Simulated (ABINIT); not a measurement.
**A short convergence ladder for zinc-blende BN with one atom displaced (R3m, 2 atoms in the cell)**

```xyz
2
Lattice="0.0000 1.7985 1.7985 1.7985 0.0000 1.7985 1.7985 1.7985 0.0000" Properties=species:S:1:pos:R:3 pbc="T T T"
B      0.0289     0.0289     0.0289
N      0.8992     0.8992     0.8992
```

Base method: PBE, norm-conserving pseudopotentials (PseudoDojo nc-sr-05 PBE standard) (plane waves; ABINIT).

Base settings: pseudos = [B.upf, N.upf]; ecut = 42 Ha; occopt = 3; tsmear = 0.02 eV; ngkpt = 8 8 8; nshiftk = 1; shiftk = 0 0 0; potentials = PseudoDojo nc-sr-05 PBE standard; nband = 9; kptopt = 1.

**The width of Fermi-Dirac smearing**

The mesh stays at the base's, so the ladder's end is converged at best in this setting alone.

This crystal is an insulator, so narrow widths leave its bands full or empty and don't call for a finer mesh, as they would in a metal.

Only the free energy is tabulated.

| tsmear | free energy less the last step's (meV/atom) |
|---|---|
| 1 eV | -18.89 |
| 0.5 eV | -0.32 |
| 0.2 eV | 0.00 |
| 0.1 eV | 0.00 |

Widest tsmear that holds the free energy within 0.5 meV/atom of the last step, with all finer ones: 0.5 eV; the step before is off by 19 meV/atom.

On the base run: the starting cell has typed, rounded lattice constants, without a prior relaxation at this level. Its lattice was rescaled by up to half a per cent. One atom was moved a little off its site on purpose. In the base run, with a pressure of about 9 GPa the cell is away from its equilibrium volume at this level. In the base run, forces exceed 1 eV/Å. The gap on the base run's mesh is about 4.3 eV.
